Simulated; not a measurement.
# Pressure series in AlN

Start from AlN in the rock salt structure (space group Fm-3m, No. 225; a cell from a computed database, its experimental status unchecked).

```
CELL_PARAMETERS angstrom
      0.00000     2.02262     2.02262
      2.02262     0.00000     2.02262
      2.02262     2.02262     0.00000
ATOMIC_POSITIONS crystal
  Al 0.50000 0.50000 0.50000
  N  0.00000 0.00000 0.00000
```

Cell and atoms are relaxed at each pressure.

Calculations: PBEsol (plane waves to 420 eV, PAW, spin-orbit coupling left out).

| P (GPa) | V (Å³/atom) |
|---|---|
| -2.00 | 8.339 |
| -1.00 | 8.306 |
| 0.29 | 8.265 |
| 0.69 | 8.253 |
| 1.49 | 8.228 |
| 3.00 | 8.183 |
| 5.00 | 8.124 |
| 7.50 | 8.054 |
| 10.00 | 7.986 |

Fit a third-order Birch–Murnaghan equation of state.

Least squares on P(V) = (3B₀/2)[(V₀/V)^(7/3) − (V₀/V)^(5/3)]·[1 + (3/4)(B₀′ − 4)((V₀/V)^(2/3) − 1)] gives V₀ = 8.27 Å³/atom, B₀ = 263 GPa and B₀′ = 4.0.

Between the base and pressure 10 GPa the gap moves from 4.55 eV to 4.89 eV, a mean slope of 34 meV/GPa.

Load acts through the strain it causes; cell and atoms are relaxed under it. No phonon test of stability was made. Competing high-pressure phases were not computed. This is not the structure that AlN has at room temperature and ambient pressure.

The program is a quantum-chemistry and plane-wave code.
